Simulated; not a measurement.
Starting geometry of a relaxation of a model of amorphous Hf18O41Nb2, as a machine-learned potential (CHGNet) left it. It is a model cell: composition and starting density were chosen by hand, and all elements were melted together.

```
Hf18Nb2O41
1.0
    9.25613     0.00000     0.00000
    0.00000     9.25613     0.00000
    0.00000     0.00000     9.25613
Hf O Nb
18 41 2
Direct
  0.73688   0.72295   0.97028
  0.09197   0.37243   0.62606
  0.05215   0.77938   0.12671
  0.41767   0.30073   0.73894
  0.41131   0.90379   0.60131
  0.47123   0.55186   0.39565
  0.83267   0.47275   0.29853
  0.17728   0.40882   0.21502
  0.56690   0.40069   0.05241
  0.18947   0.06635   0.36192
  0.91741   0.31657   0.98864
  0.92682   0.78115   0.70302
  0.60856   0.17739   0.43703
  0.14900   0.69685   0.44084
  0.41660   0.78438   0.09316
  0.65146   0.06306   0.85139
  0.73530   0.43980   0.65214
  0.72860   0.82876   0.37134
  0.36503   0.68870   0.52375
  0.54136   0.61999   0.00861
  0.59159   0.90050   0.99737
  0.61237   0.87932   0.54936
  0.91966   0.36938   0.77261
  0.04926   0.96153   0.23738
  0.12960   0.85007   0.75697
  0.20859   0.90322   0.50297
  0.82182   0.76807   0.17051
  0.13152   0.38379   0.00302
  0.68900   0.58309   0.44742
  0.72316   0.03613   0.33329
  0.78079   0.49153   0.06534
  0.46212   0.07342   0.74170
  0.89928   0.41179   0.49933
  0.28471   0.96232   0.02231
  0.02934   0.59704   0.25939
  0.28100   0.47334   0.73384
  0.25111   0.76211   0.25219
  0.10830   0.20854   0.48759
  0.40611   0.77599   0.78798
  0.96199   0.71883   0.93329
  0.20733   0.21323   0.76707
  0.01317   0.12120   0.97337
  0.21983   0.47683   0.42904
  0.79730   0.91799   0.81005
  0.53682   0.74389   0.27630
  0.96280   0.32207   0.21605
  0.24532   0.20278   0.19385
  0.41465   0.08125   0.43602
  0.64574   0.34186   0.27794
  0.51418   0.38090   0.54230
  0.92418   0.79173   0.48194
  0.59053   0.40739   0.82052
  0.07263   0.60910   0.64340
  0.39818   0.46724   0.20207
  0.69924   0.19626   0.63753
  0.23442   0.67081   0.00591
  0.41495   0.26185   0.96279
  0.71419   0.21425   0.99057
  0.76565   0.63409   0.75234
  0.21545   0.14985   0.97745
  0.23243   0.67477   0.80012
```

Level of theory: PBE, scalar-relativistic without spin-orbit coupling (plane waves to 420 eV, PAW). Sampling: the zone centre alone; Fermi-Dirac width 0.02 eV; no spin polarisation. The cell may change its shape at fixed volume.

Neighbours within Hf-Hf 3.34 Å, Hf-O 2.76 Å, Hf-Nb 3.23 Å, O-O 1.58 Å, O-Nb 2.53 Å, Nb-Nb 3.12 Å count as bonded. Two cations that share two anions don't count as bonded, nor two that share one unless they lie closer than Hf-Hf 3.25 Å, Hf-Nb 3.15 Å, Nb-Nb 3.04 Å.

### Question
What does the relaxation do?

### Answer
The energy falls by 43 meV/atom in 44 steps, and the largest force component goes from 0.89 to 0.011 eV/Å. The calculation finished and met its thresholds. Stress components of up to 1.5 GPa stay. Mean coordination at one set of cut-offs (metal atoms count anions alone where O, N, F or Cl are present): Hf 6.17 to 6.22, O 2.98 to 3.02, Nb 5.50 to 6.00.

### Question
How do the atoms move (Å, apart from the cell's own change and a common shift)?

### Answer

| atom | dx | dy | dz |
|---|---|---|---|
| O40 | -0.99 | 1.32 | 0.37 |
| O44 | 0.39 | 0.70 | -0.88 |
| O27 | -0.32 | -0.85 | 0.47 |
| O35 | 0.28 | 0.65 | -0.74 |
| O25 | -0.32 | -0.46 | 0.83 |
| O55 | 0.35 | 0.59 | -0.71 |
| Hf3 | -0.01 | 0.84 | -0.52 |
| O41 | 0.57 | -0.67 | 0.12 |
| O32 | 0.71 | 0.16 | -0.28 |
| O50 | -0.60 | -0.28 | -0.28 |
| Hf8 | 0.14 | 0.57 | -0.37 |
| O56 | 0.36 | -0.56 | -0.17 |
| O37 | 0.40 | -0.52 | 0.17 |
| O33 | 0.11 | 0.62 | -0.05 |
| O19 | 0.08 | -0.17 | 0.60 |
| O39 | -0.35 | 0.37 | 0.36 |
| Hf14 | -0.35 | 0.33 | -0.32 |
| O22 | -0.11 | -0.41 | 0.32 |
| Hf16 | 0.39 | -0.32 | 0.06 |
| O24 | 0.22 | -0.20 | 0.41 |
| O46 | 0.16 | 0.44 | -0.10 |
| O43 | -0.37 | 0.18 | -0.20 |
| O29 | -0.35 | -0.23 | 0.18 |
| O34 | -0.19 | -0.10 | 0.38 |
| Hf1 | -0.07 | -0.28 | 0.29 |
| O59 | 0.27 | 0.17 | 0.26 |
| Hf2 | -0.10 | 0.28 | -0.24 |
| O53 | 0.17 | 0.33 | -0.07 |
| O30 | -0.31 | -0.21 | -0.03 |
| O28 | 0.04 | -0.28 | -0.24 |
| O42 | 0.20 | -0.20 | 0.23 |
| Hf18 | -0.24 | -0.18 | 0.21 |
| O36 | -0.23 | -0.26 | -0.04 |
| O31 | -0.06 | -0.25 | -0.23 |
| Hf6 | -0.29 | 0.11 | 0.04 |
| O58 | 0.24 | -0.16 | -0.14 |
| Nb61 | 0.17 | -0.13 | -0.22 |
| O38 | -0.01 | 0.01 | 0.27 |
| Hf10 | 0.12 | 0.13 | 0.19 |
| Hf7 | -0.23 | -0.10 | -0.03 |
| O49 | 0.04 | -0.17 | -0.18 |
| O26 | 0.05 | -0.10 | 0.22 |
| O47 | -0.06 | 0.19 | 0.14 |
| Nb60 | 0.18 | 0.07 | 0.13 |
| O21 | 0.00 | -0.22 | -0.05 |
| O52 | -0.08 | -0.05 | -0.20 |
| Hf12 | 0.00 | 0.19 | 0.09 |
| Hf15 | -0.06 | -0.15 | -0.12 |
| O57 | 0.07 | -0.14 | 0.10 |
| O51 | -0.18 | -0.02 | 0.02 |
| Hf11 | 0.10 | -0.15 | 0.01 |
| Hf5 | 0.06 | 0.04 | 0.16 |
| O54 | 0.09 | -0.16 | 0.01 |
| O48 | -0.08 | -0.14 | 0.04 |
| Hf9 | -0.02 | -0.16 | -0.06 |
| O20 | 0.01 | -0.15 | -0.06 |
| Hf17 | 0.10 | 0.10 | 0.05 |
| Hf13 | -0.13 | 0.02 | -0.08 |
| Hf4 | 0.01 | -0.12 | -0.09 |
| O23 | 0.10 | 0.06 | -0.03 |
| O45 | -0.04 | 0.01 | 0.00 |
